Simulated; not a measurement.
Starting geometry of a relaxation of a model of amorphous silicon nitride (Si₄₅N₆₀), as a machine-learned potential (CHGNet) left it. It is a model cell: composition and starting density were chosen by hand, and all elements were melted together.

```yaml
crystal:
  lattice:
    - [10.52845, 0.00000, 0.00000]
    - [0.00000, 10.52845, 0.00000]
    - [0.00000, 0.00000, 10.52845]
  atoms:
    - { symbol: Si, position: [0.02206, 0.30385, 0.28132] }
    - { symbol: Si, position: [0.98463, 0.55622, 0.89267] }
    - { symbol: Si, position: [0.65987, 0.81122, 0.29680] }
    - { symbol: Si, position: [0.97685, 0.91372, 0.64779] }
    - { symbol: Si, position: [0.21125, 0.13551, 0.07621] }
    - { symbol: Si, position: [0.35099, 0.36511, 0.95257] }
    - { symbol: Si, position: [0.54720, 0.84145, 0.60358] }
    - { symbol: Si, position: [0.87046, 0.31166, 0.83148] }
    - { symbol: Si, position: [0.77584, 0.79394, 0.81886] }
    - { symbol: Si, position: [0.04878, 0.93167, 0.91668] }
    - { symbol: Si, position: [0.34741, 0.61898, 0.03185] }
    - { symbol: Si, position: [0.01512, 0.03749, 0.18773] }
    - { symbol: Si, position: [0.59776, 0.05741, 0.39491] }
    - { symbol: Si, position: [0.77355, 0.15885, 0.20668] }
    - { symbol: Si, position: [0.06672, 0.62744, 0.63285] }
    - { symbol: Si, position: [0.39386, 0.01681, 0.27911] }
    - { symbol: Si, position: [0.85509, 0.99183, 0.42462] }
    - { symbol: Si, position: [0.77643, 0.41997, 0.26644] }
    - { symbol: Si, position: [0.79866, 0.13996, 0.69212] }
    - { symbol: Si, position: [0.64432, 0.34414, 0.01404] }
    - { symbol: Si, position: [0.55786, 0.31859, 0.73919] }
    - { symbol: Si, position: [0.01976, 0.31131, 0.58975] }
    - { symbol: Si, position: [0.14968, 0.31675, 0.83915] }
    - { symbol: Si, position: [0.45144, 0.30427, 0.43764] }
    - { symbol: Si, position: [0.49594, 0.11657, 0.64557] }
    - { symbol: Si, position: [0.25627, 0.57456, 0.77551] }
    - { symbol: Si, position: [0.87503, 0.50467, 0.46259] }
    - { symbol: Si, position: [0.71023, 0.54472, 0.81570] }
    - { symbol: Si, position: [0.32374, 0.74765, 0.57112] }
    - { symbol: Si, position: [0.15216, 0.95414, 0.44133] }
    - { symbol: Si, position: [0.20344, 0.20445, 0.36777] }
    - { symbol: Si, position: [0.80048, 0.75346, 0.54658] }
    - { symbol: Si, position: [0.65589, 0.47376, 0.53008] }
    - { symbol: Si, position: [0.62655, 0.62607, 0.15055] }
    - { symbol: Si, position: [0.76918, 0.07582, 0.97497] }
    - { symbol: Si, position: [0.49699, 0.72935, 0.91163] }
    - { symbol: Si, position: [0.47417, 0.60782, 0.39311] }
    - { symbol: Si, position: [0.33918, 0.88768, 0.07795] }
    - { symbol: Si, position: [0.24496, 0.74094, 0.30753] }
    - { symbol: Si, position: [0.01839, 0.56323, 0.21398] }
    - { symbol: Si, position: [0.08708, 0.72899, 0.08416] }
    - { symbol: Si, position: [0.82147, 0.86195, 0.07046] }
    - { symbol: Si, position: [0.34742, 0.93276, 0.80779] }
    - { symbol: Si, position: [0.27448, 0.45351, 0.25077] }
    - { symbol: Si, position: [0.19536, 0.07984, 0.70437] }
    - { symbol: N, position: [0.88543, 0.54064, 0.29954] }
    - { symbol: N, position: [0.32620, 0.46473, 0.08833] }
    - { symbol: N, position: [0.43408, 0.88502, 0.93898] }
    - { symbol: N, position: [0.85264, 0.62678, 0.82276] }
    - { symbol: N, position: [0.05833, 0.25318, 0.43707] }
    - { symbol: N, position: [0.12770, 0.23166, 0.69970] }
    - { symbol: N, position: [0.23847, 0.61842, 0.61729] }
    - { symbol: N, position: [0.67946, 0.18824, 0.07028] }
    - { symbol: N, position: [0.59562, 0.66117, 0.30474] }
    - { symbol: N, position: [0.33614, 0.85688, 0.23765] }
    - { symbol: N, position: [0.75157, 0.40221, 0.90330] }
    - { symbol: N, position: [0.73596, 0.91710, 0.94258] }
    - { symbol: N, position: [0.87361, 0.28606, 0.66445] }
    - { symbol: N, position: [0.55924, 0.94175, 0.28773] }
    - { symbol: N, position: [0.73793, 0.75596, 0.15571] }
    - { symbol: N, position: [0.49600, 0.67325, 0.06769] }
    - { symbol: N, position: [0.63141, 0.45803, 0.69321] }
    - { symbol: N, position: [0.01614, 0.58476, 0.05063] }
    - { symbol: N, position: [0.45904, 0.27100, 0.60345] }
    - { symbol: N, position: [0.23597, 0.24526, 0.96307] }
    - { symbol: N, position: [0.76225, 0.59973, 0.52852] }
    - { symbol: N, position: [0.09811, 0.62069, 0.79687] }
    - { symbol: N, position: [0.11102, 0.43582, 0.24600] }
    - { symbol: N, position: [0.08894, 0.03547, 0.04145] }
    - { symbol: N, position: [0.26818, 0.05885, 0.39118] }
    - { symbol: N, position: [0.51390, 0.45924, 0.44698] }
    - { symbol: N, position: [0.96726, 0.75692, 0.58066] }
    - { symbol: N, position: [0.36112, 0.07748, 0.73018] }
    - { symbol: N, position: [0.27115, 0.41944, 0.81790] }
    - { symbol: N, position: [0.11955, 0.18148, 0.21586] }
    - { symbol: N, position: [0.34553, 0.05509, 0.11935] }
    - { symbol: N, position: [0.11279, 0.99136, 0.59397] }
    - { symbol: N, position: [0.40102, 0.83268, 0.69090] }
    - { symbol: N, position: [0.00642, 0.38677, 0.87847] }
    - { symbol: N, position: [0.93633, 0.89031, 0.80152] }
    - { symbol: N, position: [0.50859, 0.33547, 0.91114] }
    - { symbol: N, position: [0.63587, 0.16919, 0.72479] }
    - { symbol: N, position: [0.85150, 0.14967, 0.85750] }
    - { symbol: N, position: [0.70266, 0.81707, 0.66390] }
    - { symbol: N, position: [0.22152, 0.80804, 0.45545] }
    - { symbol: N, position: [0.47381, 0.72193, 0.50944] }
    - { symbol: N, position: [0.87278, 0.29122, 0.21628] }
    - { symbol: N, position: [0.66509, 0.45768, 0.14478] }
    - { symbol: N, position: [0.63963, 0.68797, 0.85558] }
    - { symbol: N, position: [0.55176, 0.99930, 0.54430] }
    - { symbol: N, position: [0.32671, 0.59611, 0.31791] }
    - { symbol: N, position: [0.97798, 0.83435, 0.03427] }
    - { symbol: N, position: [0.00856, 0.97727, 0.34378] }
    - { symbol: N, position: [0.24030, 0.75105, 0.03732] }
    - { symbol: N, position: [0.18628, 0.96099, 0.82985] }
    - { symbol: N, position: [0.86218, 0.02528, 0.58680] }
    - { symbol: N, position: [0.00931, 0.48324, 0.55841] }
    - { symbol: N, position: [0.85389, 0.03126, 0.13000] }
    - { symbol: N, position: [0.30763, 0.33034, 0.35597] }
    - { symbol: N, position: [0.37701, 0.62681, 0.86899] }
    - { symbol: N, position: [0.75325, 0.10354, 0.35993] }
    - { symbol: N, position: [0.77774, 0.84536, 0.41028] }
    - { symbol: N, position: [0.75791, 0.38597, 0.42986] }
    - { symbol: N, position: [0.09454, 0.70540, 0.24685] }
    - { symbol: N, position: [0.49299, 0.16905, 0.34743] }
```

Calculation: PBE, scalar-relativistic without spin-orbit coupling (plane waves to 420 eV, PAW). Sampling: the zone centre alone; Fermi-Dirac width 0.02 eV; no spin polarisation. The cell may change its shape at fixed volume.

Cut-offs for bonds: Si-Si 2.60 Å, Si-N 2.18 Å, N-N 1.70 Å. Two cations that share two anions don't count as bonded, nor two that share one unless they lie closer than Si-Si 2.38 Å.

Question: What does the relaxation do?

Answer: The energy falls by 10 meV/atom in 10 steps, and the largest force component goes from 0.80 to 0.012 eV/Å. The run converged. Stress components of up to 2.1 GPa stay. Mean coordination at one set of cut-offs (metal atoms count anions alone where O, N, F or Cl are present): Si 4.04 to 4.04, N 3.03 to 3.03.

Question: How do the atoms move (Å, apart from the cell's own change and a common shift)?

Answer: 
```json
[
 {"atom": "N95", "dx": "0.06", "dy": "0.07", "dz": "0.05"},
 {"atom": "N70", "dx": "0.02", "dy": "0.02", "dz": "0.10"},
 {"atom": "N78", "dx": "0.08", "dy": "-0.01", "dz": "0.06"},
 {"atom": "N79", "dx": "-0.02", "dy": "0.05", "dz": "-0.08"},
 {"atom": "N77", "dx": "0.05", "dy": "-0.06", "dz": "0.05"},
 {"atom": "N55", "dx": "-0.08", "dy": "0.02", "dz": "0.04"},
 {"atom": "N53", "dx": "0.05", "dy": "0.02", "dz": "-0.07"},
 {"atom": "N69", "dx": "0.04", "dy": "-0.08", "dz": "0.03"},
 {"atom": "Si43", "dx": "0.06", "dy": "0.04", "dz": "0.05"},
 {"atom": "N97", "dx": "-0.04", "dy": "0.00", "dz": "0.08"},
 {"atom": "N52", "dx": "-0.02", "dy": "0.06", "dz": "0.05"},
 {"atom": "N80", "dx": "0.07", "dy": "-0.01", "dz": "-0.02"},
 {"atom": "N71", "dx": "0.02", "dy": "-0.01", "dz": "-0.07"},
 {"atom": "Si35", "dx": "0.02", "dy": "0.02", "dz": "-0.07"},
 {"atom": "N81", "dx": "-0.01", "dy": "0.06", "dz": "-0.04"},
 {"atom": "N57", "dx": "0.04", "dy": "0.02", "dz": "-0.06"},
 {"atom": "N76", "dx": "-0.01", "dy": "0.01", "dz": "0.07"},
 {"atom": "N105", "dx": "0.04", "dy": "0.01", "dz": "0.06"},
 {"atom": "N48", "dx": "0.00", "dy": "0.00", "dz": "0.07"},
 {"atom": "Si10", "dx": "0.04", "dy": "-0.05", "dz": "-0.01"},
 {"atom": "N58", "dx": "-0.05", "dy": "-0.03", "dz": "-0.03"},
 {"atom": "Si20", "dx": "0.02", "dy": "0.02", "dz": "-0.06"},
 {"atom": "N56", "dx": "-0.03", "dy": "-0.01", "dz": "-0.06"},
 {"atom": "Si12", "dx": "0.04", "dy": "-0.05", "dz": "0.02"},
 {"atom": "N49", "dx": "-0.01", "dy": "0.00", "dz": "-0.06"},
 {"atom": "N89", "dx": "0.01", "dy": "0.01", "dz": "0.06"},
 {"atom": "N102", "dx": "-0.05", "dy": "0.02", "dz": "0.02"},
 {"atom": "N99", "dx": "-0.01", "dy": "-0.03", "dz": "-0.05"},
 {"atom": "N62", "dx": "-0.03", "dy": "0.03", "dz": "-0.04"},
 {"atom": "N96", "dx": "0.04", "dy": "-0.04", "dz": "-0.01"},
 {"atom": "Si16", "dx": "0.00", "dy": "-0.02", "dz": "0.05"},
 {"atom": "Si37", "dx": "0.03", "dy": "0.00", "dz": "-0.05"},
 {"atom": "N60", "dx": "-0.02", "dy": "0.05", "dz": "-0.01"},
 {"atom": "N63", "dx": "-0.06", "dy": "0.00", "dz": "0.00"},
 {"atom": "N68", "dx": "-0.03", "dy": "-0.03", "dz": "-0.04"},
 {"atom": "N75", "dx": "-0.04", "dy": "-0.03", "dz": "0.02"},
 {"atom": "N87", "dx": "-0.05", "dy": "0.00", "dz": "0.00"},
 {"atom": "N91", "dx": "0.01", "dy": "-0.02", "dz": "-0.05"},
 {"atom": "Si25", "dx": "-0.02", "dy": "-0.01", "dz": "-0.05"},
 {"atom": "Si4", "dx": "0.05", "dy": "-0.01", "dz": "0.01"},
 {"atom": "Si30", "dx": "0.03", "dy": "0.00", "dz": "0.04"},
 {"atom": "Si13", "dx": "0.04", "dy": "-0.01", "dz": "0.03"},
 {"atom": "Si19", "dx": "-0.01", "dy": "-0.03", "dz": "-0.04"},
 {"atom": "Si44", "dx": "-0.03", "dy": "-0.03", "dz": "-0.02"},
 {"atom": "Si22", "dx": "-0.05", "dy": "-0.01", "dz": "0.00"},
 {"atom": "Si21", "dx": "-0.01", "dy": "0.04", "dz": "-0.02"},
 {"atom": "Si45", "dx": "0.02", "dy": "0.01", "dz": "0.04"},
 {"atom": "N100", "dx": "0.00", "dy": "-0.03", "dz": "0.04"},
 {"atom": "Si38", "dx": "-0.02", "dy": "-0.02", "dz": "0.04"},
 {"atom": "N88", "dx": "0.00", "dy": "0.01", "dz": "-0.05"},
 {"atom": "Si17", "dx": "0.03", "dy": "-0.01", "dz": "-0.03"},
 {"atom": "N94", "dx": "-0.04", "dy": "-0.02", "dz": "0.02"},
 {"atom": "N67", "dx": "0.00", "dy": "0.02", "dz": "0.04"},
 {"atom": "N83", "dx": "0.03", "dy": "0.00", "dz": "-0.04"},
 {"atom": "N90", "dx": "-0.02", "dy": "-0.03", "dz": "-0.02"},
 {"atom": "Si11", "dx": "0.00", "dy": "-0.02", "dz": "0.04"},
 {"atom": "Si31", "dx": "-0.01", "dy": "0.00", "dz": "0.04"},
 {"atom": "Si1", "dx": "-0.04", "dy": "0.01", "dz": "-0.02"},
 {"atom": "N64", "dx": "0.00", "dy": "0.01", "dz": "-0.04"},
 {"atom": "N51", "dx": "-0.04", "dy": "-0.02", "dz": "0.00"},
 {"atom": "N54", "dx": "0.04", "dy": "-0.01", "dz": "-0.01"},
 {"atom": "N92", "dx": "-0.02", "dy": "-0.03", "dz": "-0.02"},
 {"atom": "Si29", "dx": "0.02", "dy": "-0.01", "dz": "0.03"},
 {"atom": "N61", "dx": "-0.01", "dy": "0.03", "dz": "0.02"},
 {"atom": "N59", "dx": "-0.04", "dy": "0.01", "dz": "0.01"},
 {"atom": "Si15", "dx": "-0.02", "dy": "0.01", "dz": "0.03"},
 {"atom": "Si8", "dx": "-0.01", "dy": "0.01", "dz": "-0.04"},
 {"atom": "N74", "dx": "-0.04", "dy": "0.00", "dz": "0.00"},
 {"atom": "N66", "dx": "-0.02", "dy": "0.03", "dz": "0.01"},
 {"atom": "N73", "dx": "0.03", "dy": "0.01", "dz": "0.00"},
 {"atom": "N84", "dx": "0.02", "dy": "0.03", "dz": "0.01"},
 {"atom": "N85", "dx": "0.03", "dy": "-0.01", "dz": "0.01"},
 {"atom": "Si27", "dx": "0.01", "dy": "0.03", "dz": "0.00"},
 {"atom": "N103", "dx": "0.02", "dy": "0.03", "dz": "-0.01"},
 {"atom": "Si23", "dx": "-0.03", "dy": "0.01", "dz": "0.00"},
 {"atom": "Si34", "dx": "0.02", "dy": "0.01", "dz": "-0.02"},
 {"atom": "Si18", "dx": "-0.03", "dy": "0.01", "dz": "0.00"},
 {"atom": "N93", "dx": "0.02", "dy": "-0.02", "dz": "0.02"},
 {"atom": "Si9", "dx": "-0.01", "dy": "-0.02", "dz": "-0.02"},
 {"atom": "Si41", "dx": "-0.02", "dy": "-0.02", "dz": "0.02"},
 {"atom": "Si3", "dx": "-0.02", "dy": "0.01", "dz": "-0.02"},
 {"atom": "N50", "dx": "-0.02", "dy": "0.03", "dz": "0.00"},
 {"atom": "N47", "dx": "0.02", "dy": "-0.02", "dz": "0.01"},
 {"atom": "Si26", "dx": "-0.01", "dy": "0.01", "dz": "0.03"},
 {"atom": "N86", "dx": "0.01", "dy": "-0.02", "dz": "-0.01"},
 {"atom": "N82", "dx": "-0.02", "dy": "-0.02", "dz": "-0.02"},
 {"atom": "Si14", "dx": "-0.01", "dy": "-0.02", "dz": "-0.01"},
 {"atom": "N104", "dx": "0.01", "dy": "-0.03", "dz": "0.00"},
 {"atom": "N101", "dx": "0.02", "dy": "-0.01", "dz": "-0.02"},
 {"atom": "Si36", "dx": "-0.01", "dy": "0.02", "dz": "0.01"},
 {"atom": "Si39", "dx": "0.00", "dy": "-0.02", "dz": "0.01"},
 {"atom": "Si33", "dx": "0.00", "dy": "0.02", "dz": "-0.02"},
 {"atom": "Si32", "dx": "-0.01", "dy": "0.02", "dz": "0.00"},
 {"atom": "N65", "dx": "-0.02", "dy": "0.00", "dz": "0.01"},
 {"atom": "N46", "dx": "0.00", "dy": "-0.02", "dz": "0.01"},
 {"atom": "Si40", "dx": "-0.02", "dy": "0.00", "dz": "-0.01"},
 {"atom": "Si2", "dx": "0.00", "dy": "0.02", "dz": "-0.01"},
 {"atom": "Si24", "dx": "-0.01", "dy": "0.02", "dz": "0.00"},
 {"atom": "Si28", "dx": "-0.01", "dy": "0.01", "dz": "-0.02"},
 {"atom": "N72", "dx": "-0.02", "dy": "0.00", "dz": "0.00"},
 {"atom": "N98", "dx": "0.01", "dy": "-0.01", "dz": "0.01"},
 {"atom": "Si42", "dx": "-0.01", "dy": "0.01", "dz": "0.00"},
 {"atom": "Si6", "dx": "-0.01", "dy": "0.00", "dz": "-0.01"},
 {"atom": "Si5", "dx": "0.00", "dy": "0.01", "dz": "0.00"},
 {"atom": "Si7", "dx": "0.01", "dy": "0.00", "dz": "0.01"}
]
```
